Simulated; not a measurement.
A computed series for Ti2AlC: element substitutions

The reference is Ti₂AlC (space group P6_3/mmc, No. 194; a = 3.0374 Å, c = 13.6377 Å; relaxed here from a computed database's cell, its experimental status unchecked).

Each row replaces one element on all its sites; cell and atoms are relaxed.

The values are results of PBEsol (plane waves to 420 eV, PAW, without spin-orbit coupling), not measurements.

| variant | lattice parameter a | c/a ratio |
|---|---|---|
| base | 3.037 Å | 4.490 |
| C → Pb | 3.104 Å | 5.797 |
| C → N | 2.964 Å | 4.566 |
| Al → Lu | 3.097 Å | 4.974 |

Stability against distortions was not tested. As relaxed here, Ti2AlPb and LuTi2C are hypothetical phases, not in the database extracts checked. For Ti2AlN in this form, whether it has been made was not checked. The final runs are not spin-polarised. Ti2AlPb changed shape or symmetry markedly on relaxing and may have left the parent's structure type. Ti2AlPb and LuTi2C have a high density of states at the Fermi level and may be magnetic at this level.

The program is a code for electronic structure.
